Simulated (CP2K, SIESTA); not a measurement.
A CP2K input for a self-consistent single point of SrBrF (P1, 6 atoms in the cell) (DFT PBEsol, GPW, DZVP-MOLOPT-SR-GTH basis, GTH-PBE potentials (GTH_POTENTIALS)):

```
&GLOBAL
  PROJECT calc
  RUN_TYPE ENERGY_FORCE
  PRINT_LEVEL LOW
&END GLOBAL
&FORCE_EVAL
  METHOD Quickstep
  STRESS_TENSOR ANALYTICAL
  &DFT
    BASIS_SET_FILE_NAME BASIS_MOLOPT
    POTENTIAL_FILE_NAME GTH_POTENTIALS
    &QS
      METHOD GPW
      EPS_DEFAULT 1E-11
    &END QS
    &MGRID
      CUTOFF 550
      REL_CUTOFF 40
      NGRIDS 5
    &END MGRID
    &SCF
      SCF_GUESS ATOMIC
      EPS_SCF 1E-7
      MAX_SCF 100
      ADDED_MOS 9
      &DIAGONALIZATION
        ALGORITHM STANDARD
      &END DIAGONALIZATION
      &MIXING
        METHOD BROYDEN_MIXING
        ALPHA 0.3
        NBUFFER 8
        BETA 1.5
      &END MIXING
    &END SCF
    &KPOINTS
      SCHEME MONKHORST-PACK 4 4 2
      GAMMA_CENTERED T
    &END KPOINTS
    &XC
      &XC_FUNCTIONAL
        &PBE
          PARAMETRIZATION PBESOL
        &END PBE
      &END XC_FUNCTIONAL
    &END XC
    &PRINT
      &MO
        EIGENVALUES T
        OCCUPATION_NUMBERS T
        NDIGITS 8
        FILENAME mo
        &EACH
          QS_SCF 0
        &END EACH
        ADD_LAST NUMERIC
      &END MO
      &MULLIKEN OFF
      &END MULLIKEN
    &END PRINT
  &END DFT
  &SUBSYS
    &CELL
      A 4.22393000 0.00000000 0.00000000
      B 0.00000000 4.22393000 0.00000000
      C 0.00000000 0.00000000 7.38159000
      PERIODIC XYZ
    &END CELL
    &COORD
      SCALED
      Sr      -0.01453800     0.49838900     0.81023300
      Sr       0.47400600    -0.00641600     0.18936900
      Br       0.50659300    -0.01407500     0.64634900
      Br       0.01418100     0.51098800     0.35386800
      F        0.51396700     0.50475900    -0.00462900
      F        0.00579100     0.00635600     0.00481100
    &END COORD
    &KIND Sr
      BASIS_SET DZVP-MOLOPT-SR-GTH-q10
      POTENTIAL GTH-PBE-q10
    &END KIND
    &KIND Br
      BASIS_SET DZVP-MOLOPT-SR-GTH-q7
      POTENTIAL GTH-PBE-q7
    &END KIND
    &KIND F
      BASIS_SET DZVP-MOLOPT-SR-GTH-q7
      POTENTIAL GTH-PBE-q7
    &END KIND
  &END SUBSYS
  &PRINT
    &FORCES ON
    &END FORCES
    &STRESS_TENSOR ON
    &END STRESS_TENSOR
  &END PRINT
&END FORCE_EVAL
```

Problem. Write the same calculation as an input for SIESTA.

Solution. This is the input that was run; spellings and numerical settings could be chosen otherwise.

```
# files in the folder: Sr.psml Br.psml F.psml (PseudoDojo PBEsol standard)
SystemName  SrBrF
SystemLabel srbrf

NumberOfAtoms                6
NumberOfSpecies              3
%block ChemicalSpeciesLabel
  1 38 Sr
  2 35 Br
  3 9 F
%endblock ChemicalSpeciesLabel
LatticeConstant              1.0 Bohr
%block LatticeVectors
     7.982070870    0.000000000    0.000000000
     0.000000000    7.982070870    0.000000000
     0.000000000    0.000000000   13.949183464
%endblock LatticeVectors
AtomicCoordinatesFormat      Ang
%block AtomicCoordinatesAndAtomicSpecies
    -0.061407494    2.105160249    5.980807810  1
     2.002168164   -0.027100735    1.397844317  1
     2.139813370   -0.059451815    4.771083315  2
     0.059899551    2.158377543    2.612108490  2
     2.170960630    2.132066683   -0.034169380  3
     0.024460779    0.026847299    0.035512829  3
%endblock AtomicCoordinatesAndAtomicSpecies

XC.functional                GGA
XC.authors                   PBEsol
PAO.BasisSize                TZP
PAO.EnergyShift              0.01 Ry
MeshCutoff                   350 Ry
%block kgrid.MonkhorstPack
    4   0   0  0.0
    0   4   0  0.0
    0   0   2  0.0
%endblock kgrid.MonkhorstPack
OccupationFunction           FD
ElectronicTemperature        10 K

MaxSCFIterations             150
SCF.Mixer.Method             Pulay
SCF.Mixer.Weight             0.2
SCF.Mixer.History            6
SCF.DM.Tolerance             1.0E-04
Diag.ParallelOverK           true
WriteForces                  true
```

Basis settings and potentials, where a program has them, do not carry over. This input uses DFT, GGA PBEsol, numerical atomic orbitals TZP, PseudoDojo PBEsol standard norm-conserving potentials (rewritten from UPF to PSML).

The starting cell comes from a database of computed structures (which also holds hypothetical and non-ambient phases and stackings), without a prior relaxation at this level. Its atoms were displaced at random from the sites of space group no. 129.
